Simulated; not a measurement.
Consider Ir vacancy in NbIr3 (Pm-3m), neutral cell. The step: one Ir atom jumps into the vacancy from a nearby Ir site; the atom moves 2.77 Å along (-0.50, 0.00, 0.50) of the unit cell; the moving atom starts with neighbours 4 Ir at 2.77, 3 Ir at 2.78; 2 Nb at 2.74, 2 Nb at 2.77 Å and ends with 4 Ir at 2.77, 3 Ir at 2.78; 2 Nb at 2.74, 2 Nb at 2.77 Å. DFT values are from the program (plane-wave PAW, 420 eV unless said) in a cell of 32 host sites, spin-restricted, static, with no finite-size correction. Forms of the defect that were not tried may lie lower. For the PBE band: the saddle point's order was not checked, and it lies on a symmetry element of the cell, where a band can be held.

| Level | Forward barrier (eV) | Cost of the band or of the saddle's single point |
|---|---|---|
| CHGNet universal potential (has no charge state), its own band | 0.81 | - |
| PBE, a 2×2×2 k-point mesh shifted by half a step, band relaxed | 2.85 | very roughly 29 core-minutes |
| PBE, a 4×4×4 k-point mesh shifted by half a step, same geometries | 2.81 | around 9 core-minutes (rough) |
| r2SCAN at 500 eV, a 2×2×2 k-point mesh shifted by half a step, same geometries | … | roughly 4 core-minutes |

### Question
What belongs in the gaps?

### Answer

- r2SCAN at 500 eV, a 2×2×2 k-point mesh shifted by half a step, same geometries, Forward barrier (eV): 2.90

The program is an electronic-structure code.
